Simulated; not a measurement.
Surface energy of the (211) surface of antifluorite Mg2Si in its 1x1 cell (cut with top plane 2 Mg + Si, bottom plane 2 Mg + Si), outermost plane spacing 1.30 Å in the ideal cut, worked from total energies, which count from the potentials' own zero.

The numbers are results of PBE (plane waves to 420 eV, PAW), not measurements.

Set-up: 30 atoms, Mg20Si10, 11.7 Å thick at the start; mesh 6x3x1; 0.025 eV smearing; dipole correction on; all atoms relaxed; start symmetry kept, larger cells not searched; no spin (no spin-polarised run to compare, though such a face may carry moments), no spin-orbit, no U. The slab shows no gap over 0.04 eV on its mesh.

```json
[
 {"quantity": "slab, Mg20Si10", "value": "-44832.6001 eV"},
 {"quantity": "bulk cell, Mg2Si, on the slab's in-plane mesh", "value": "-4483.8905 eV"},
 {"quantity": "area of one face", "value": "49.591 Å²"}
]
```

### Question
What surface energy follows, as the mean over the slab's two faces?

### Answer
the slab holds N = 10 bulk cells, so E(slab) − N·E(bulk) = 6.304 eV. Divided by 2A = 99.18 Å² this is 63.6 meV/Å², and with 1 eV/Å² = 16.02 J/m², γ = 1.02 J/m².
